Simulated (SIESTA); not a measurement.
Input and output of a relaxation of the atoms for MnCuO2 (C2/m, lowered to Cm by the displaced atom; 4 atoms in the cell) (SIESTA).

Computed with SIESTA 5.4.2 with LDA PW92+U, numerical atomic orbitals DZP, PseudoDojo LDA standard norm-conserving potentials (rewritten from UPF to PSML).

The change in words: one atom moved by 0.15 angstrom; MD.TypeOfRun: default → CG; MD.Steps: default → 40; MD.MaxForceTol: default → 0.001 eV/Ang. Reference geometry:
```xyz
4
Lattice="2.7737 -1.4392 0.0000 2.7737 1.4392 0.0000 -1.4111 0.0000 5.6723" Properties=species:S:1:pos:R:3 pbc="T T T"
Mn     0.0000     0.0000     0.0000
Cu     2.0681     0.0000     2.8361
O      2.1437     0.0000     4.6514
O      1.9925     0.0000     1.0208
```
Moments meant for the start (each program seeds them in its own way; μB, in the order of the atoms Mn Cu O O): 4.0 0.0 0.0 0.0. With one Mn in the cell, the order is ferromagnetic; antiferromagnetic orders, which need a larger cell, were not tried.

Reference input (self-consistent single point, DFT, LDA PW92+U, numerical atomic orbitals DZP, PseudoDojo LDA standard norm-conserving potentials (rewritten from UPF to PSML)): XC.functional = LDA; XC.authors = PW92; potentials = PseudoDojo LDA standard; PAO.BasisSize = DZP; PAO.EnergyShift = 0.01 Ry; MeshCutoff = 300 Ry; kgrid.MonkhorstPack = 4 4 2; OccupationFunction = MP; OccupationMPOrder = 0; ElectronicTemperature = 0.1 eV; Spin = polarized; DM.InitSpin = [1 +4.00, 2 +0.00, 3 +0.00, 4 +0.00]; DFTU.proj = Mn 3d, U = 3.90 eV, J = 0. This run's input differs from it in these lines:

```diff
@@ -19,3 +19,3 @@
 %block AtomicCoordinatesAndAtomicSpecies
-     0.000000000    0.000000000    0.000000000  1
+     0.000001810   -0.000000000    0.283455309  1
      3.908166220    0.000000000    5.359539189  2
@@ -61,2 +61,5 @@
 Diag.ParallelOverK           true
+MD.TypeOfRun                 CG
+MD.Steps                     40
+MD.MaxForceTol               0.001 eV/Ang
 WriteForces                  true
```

Log, with long lists cut:

```
        iscf     Eharris(eV)        E_KS(eV)     FreeEng(eV)     dDmax    Ef(eV) dHmax(eV)
   scf:    1    -8337.927477    -8788.779097    -8788.807234  1.303271  1.577650104.768319
     spin moment: {S} , |S| = {        0.0        0.0    3.37197 }     3.37197
   scf:    2    -8737.162656    -8946.563714    -8946.581837  0.791946 -1.008750 51.380330
     spin moment: {S} , |S| = {        0.0        0.0    2.08045 }     2.08045
   scf:    3    -9031.387799    -9003.966457    -9003.969378  0.492568 -1.804926 15.016386
     spin moment: {S} , |S| = {        0.0        0.0    3.99995 }     3.99995
   [... lines left out ...]
     spin moment: {S} , |S| = {        0.0        0.0    4.00000 }     4.00000
hubbard_term: recalculating local occupations   24
hubbard_term: maximum change in local occup.    0.000693
   scf:   33    -9009.603195    -9009.603194    -9009.604145  0.000027 -3.285937  0.001229
     spin moment: {S} , |S| = {        0.0        0.0    4.00000 }     4.00000
hubbard_term: recalculating local occupations   25
hubbard_term: maximum change in local occup.    0.000701
   scf:   34    -9009.603217    -9009.603216    -9009.604167  0.000016 -3.285945  0.000972
     spin moment: {S} , |S| = {        0.0        0.0    4.00000 }     4.00000
SCF Convergence by DM+H criterion
max |DM_out - DM_in|         :     0.0000159275
max |H_out - H_in|      (eV) :     0.0009719620
DFT+U population converged by dTol_pop criteria:
max |pop(DFT+U)_i - pop(DFT+U)_j|:     0.0007014809
SCF cycle converged after 34 iterations

Using DM_out to compute the final energy and forces
hubbard_term: recalculating local occupations   26
   [... lines left out ...]
outcell: Cell volume (Ang**3)        :     45.2848
        iscf     Eharris(eV)        E_KS(eV)     FreeEng(eV)     dDmax    Ef(eV) dHmax(eV)
siesta: FreeEng =     -9009.867699
siesta: Cell volume =         45.284775 Ang**3
siesta:         -41.58293614        -41.52344213  kBar
   [... lines left out ...]
              0.088   0.888   0.899   0.798   0.898   0.872   0.079   0.082

              0.047   0.082   0.091

Species: O
Atom  Qatom  Qorb
               2s      2s      2py     2pz     2px     2py     2pz     2px
               3Pdxy   3Pdyz   3Pdz2   3Pdxz   3Pdx2-y2
   3  3.310   0.854   0.016   0.870   0.881   0.852  -0.051  -0.086  -0.048
              0.003   0.006   0.004   0.005   0.002
   4  3.310   0.854   0.016   0.870   0.881   0.853  -0.051  -0.086  -0.048
              0.003   0.006   0.004   0.005   0.002

mulliken: Qtot =       21.000

Mulliken Atomic Populations:
Atom #   charge [q] valence [e]      Sz [e]  Species
     1     0.955049   14.044951    4.049386  Mn
     2     0.245428   18.754572   -0.010456  Cu
     3    -0.600180    6.600180   -0.019501  O
     4    -0.600297    6.600297   -0.019430  O
 Total    -0.000000                4.000000
```

The relaxation ended unconverged: it used up its 40 steps with a largest force of 0.0035 eV/Å, above the threshold of 0.001 eV/Å.

The starting cell comes from a database of computed structures (which also holds hypothetical and non-ambient phases and stackings), without a prior relaxation at this level. Its lattice was rescaled by up to half a per cent. For this run, on top of that: one atom moved by 0.15 angstrom. Values carry the incompleteness of an atom-centred basis.

Cost on one core of a shared machine: roughly 6 min.
